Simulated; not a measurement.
Input and output of a self-consistent single point for CaPbF6 (P1, 8 atoms in the cell) (unnamed code).

Level of theory: LDA (PW92), PAW files made with PBE (plane waves; the unnamed code).

```
CaPbF6
1.0
    0.00000     4.31698     4.31698
    4.31698     0.00000     4.31698
    4.31698     4.31698     0.00000
Ca Pb F
1 1 6
Cartesian
  4.31740   4.31632   4.29320
 -0.01463  -0.01927   0.02934
  4.31220   4.32696   6.54805
  4.32880   4.29279   2.05109
  6.56525   4.29281   4.29057
  2.08295   4.34569   4.32301
  4.31336   6.54741   4.33205
  4.31356   2.11619   4.35160
```

Reference input (self-consistent single point, DFT, PBEsol, plane waves, PAW files made with PBE): basis.ecutwfc = 30.9 Ry; kpoints.mp_grid.grid = 3 3 3; hamiltonian.xc = pbesol; hamiltonian.pseudopotentials = {kind: paw} (the program's default PAW files); scf.occupations.method = fermi_dirac; scf.occupations.width = 0.0007 Ry. This run's input differs from it in these lines:

Unnamed-code input:
```diff
@@ -20,3 +20,3 @@
 hamiltonian:
-  xc: pbesol
+  xc: lda
   pseudopotentials: { paw: { folder: ./paw }, kind: paw }
```

Log, with long lists cut:

```
SCF iter   1: F=—  HF=-18148.989212 eV  |F-HF|=—  |Δ(HF+E_count)|=         —  Δρ=9.18e-2  dr2=1.61e1  ethr=3.10e-3  ⟨swp⟩=10.9  Hψ=3198  notcnv=0
all-band conjugate gradients solve this SCF's bands
preconditioner: auto → Resta (q_TF=auto, 2.352 Å⁻¹)
SCF iter   2: F=—  HF=-18144.409586 eV  |F-HF|=—  |Δ(HF+E_count)|=    4.58e0  Δρ=3.48e-2  dr2=2.15e0  ethr=3.10e-3  ⟨swp⟩=4.0  Hψ=1329  notcnv=0  defer=40
   [... lines left out ...]
SCF iter   8: F=—  HF=-18143.556955 eV  |F-HF|=—  |Δ(HF+E_count)|=   5.74e-4  Δρ=2.51e-4  dr2=7.72e-5  ethr=6.71e-7  ⟨swp⟩=2.9  Hψ=905  notcnv=0  defer=30
SCF iter   9: F=—  HF=-18143.557127 eV  |F-HF|=—  |Δ(HF+E_count)|=   1.72e-4  Δρ=1.54e-4  dr2=2.47e-5  ethr=1.17e-7  ⟨swp⟩=2.0  Hψ=1031  notcnv=0  defer=30
SCF iter  10: F=—  HF=-18143.557135 eV  |F-HF|=—  |Δ(HF+E_count)|=   8.58e-6  Δρ=3.03e-5  dr2=1.23e-6  ethr=3.74e-8  ⟨swp⟩=2.0  Hψ=757  notcnv=0  defer=30
SCF iter  11: F=-18143.557140 eV  HF=-18143.557140 eV  |F-HF|=2.72e-7  |Δ(HF+E_count)|=   4.27e-6  Δρ=9.18e-6  dr2=9.20e-8  ethr=1.52e-10  ⟨swp⟩=13.0  Hψ=3467  notcnv=0
SCF 1 converged in 11 iterations: F = -18143.557140 eV  dr2 = 9.20e-8
Free energy (F): -18143.557140 eV
Internal energy: -18143.557140 eV  (E = F + TS)
E sigma→0 (E₀):  -18143.557140 eV
Fermi energy:    0.122250 eV
--- Forces (eV/Å), atoms counted from 1 ---
  atom   1  Ca    -0.03827190    -0.00699979     0.22125520
  atom   2  Pb     0.52684251     0.70245865    -1.26076991
  atom   3  F      0.02152487    -0.00645484     0.51331260
  atom   4  F     -0.02407758     0.02117201     0.55926144
  atom   5  F     -0.11577599     0.03616081     0.03230287
  atom   6  F     -0.37023379    -0.03646179    -0.01952373
  atom   7  F      0.02950375     0.03656048    -0.02855813
  atom   8  F     -0.02955952    -0.74644927    -0.01727843
--- Stress (GPa, compression-positive) ---
       -2.983447      -0.083593      -0.014049
       -0.083593      -3.582211       0.035972
       -0.014049       0.035972      -2.501907
  P = ⅓ Tr σ = -3.0225 GPa (-30.225 kbar)
  The stress holds the Pulay correction. Without it, at fixed plane waves, as pw.x and ABINIT print it: P = -3.4163 GPa
```

The run converged in 11 iterations. Against the reference run the pressure goes from -0.35 to -3.02 GPa, the largest force goes from 1.584 to 1.536 eV/Å and the gap on the mesh goes from 3.505 to 3.391 eV.

The starting cell comes from a database of computed structures (which also holds hypothetical and non-ambient phases and stackings), without a prior relaxation at this level. Its atoms were displaced at random from the sites of space group no. 225. Spin-orbit coupling is off. With a pressure of about -3 GPa the cell is away from its equilibrium volume at this level. Forces in this geometry exceed 1 eV/Å. The unnamed code's pressure includes its estimate of the finite-basis (Pulay) stress.
